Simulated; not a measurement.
## Worked sum: formation energy of PtTe2 (P-3m1) from the elements

Consider the formation energy of PtTe2 (P-3m1) from the elements. Reaction: 2 Te (P3₁21) + Pt (fcc) → PtTe2 (P-3m1). The sign is products less reactants. The value is per atom of the solid.

PtTe2 (P-3m1), 3 atoms in the cell; metallic (partly filled levels) with PBE. Conventional cell: a = 4.053 Å, b = 4.053 Å, c = 5.089 Å, α = 90.00°, β = 90.00°, γ = 120.00°.

Method: PAW, neutral cells at 0 K with nuclei at rest, on structures from PBE+D3(BJ). The program runs with its default PAW set. Other levels take these structures. The lattices are those relaxed with PBE+D3(BJ), so at other levels the solids can be strained. A dispersion term (D3(BJ), or D4 for r2SCAN) was computed beside these levels and is taken off wherever the name lacks it. Spin-orbit coupling is left out.

Total energies of the cells in eV, at zero smearing width. They compare only within one column; the weights balance every element.

```
cell           atoms  weight           PBE
-------------  -----  ------  ------------
PtTe2 (P-3m1)      3    +3/2  -26484.03739
Te (P3₁21)         3      −1  -20939.81603
Pt (fcc)           1    −3/2  -12523.00498
```

PBE: 3/2 × (-26484.03739) − (-20939.81603) − 3/2 × (-12523.00498) = -1.733 eV; dividing by 9/2 atoms gives -0.39 eV/atom.

What follows from the PBE value: A formula unit of PtTe2 has 3 atoms, so it forms with -0.3850 × 3 = -1.155 eV, or -111.4 kJ/mol at 96.485 kJ/mol per eV.
